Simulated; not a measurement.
**How the lattice parameter c of Na3Bi (P6₃/mmc, No. 194) moves with the method**

No measured value is used here.

```
level (code)     value (Å)
---------------  ---------
LDA         9.437
PBE         9.749
PBEsol      9.633
```

Density-functional levels without +SOC have no spin–orbit coupling. The program's density-functional and Hartree–Fock values are scalar-relativistic unless marked +SOC, with PAW data made under PBE.

The program is a first-principles code.
